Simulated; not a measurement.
Surface: Si(100) 2x1 dimer surface, one row of 4 dimers, 5 layers, bottom layer H-capped and fixed, every top atom capped by Br; cell 7.7 x 15.3 Å; about 7 Å thick over its heavy atoms, 24 atoms held; the lower dihydride is canted and the layers over it are shifted sideways by a few tenths of an Å, alike in all states. All values below come from PBE-D3(BJ) (plane waves to 420 eV, PAW). Sampling: 2x1x1 k points. The slab states were run without spin polarisation. No spin-orbit coupling. A thicker slab, a larger cell or a denser mesh can move such energies by a tenth of an eV or more. No zero-point or entropy terms are included. Relaxed states are local minima reached from one prepared geometry each.

One BH3 a cell is brought to Si(100)-2x1:Br. Relaxed result near the molecule:

```
atom    x (Å)   y (Å)   z (Å)
------  -----  ------  ------
Br(60)  4.961   8.212   9.657
Br(63)  4.874  12.101   9.674
B(a0)   3.915   9.013  11.676
H(a1)   3.244   9.914  11.259
H(a2)   5.004   9.267  12.124
H(a3)   3.388   7.978  11.982
```

Question: What is the energy change on arrival against the free BH3 and the slab before, and how much of it is dispersion?

Answer: -0.34 eV (negative: bound); the D3 term gives -0.19 eV of it. Bonds to the surface: Br(60)-B(a0) 2.41 Å. The BH3 stays intact on arrival, held by this long B-Br contact.

Here BH3 is the monomer.
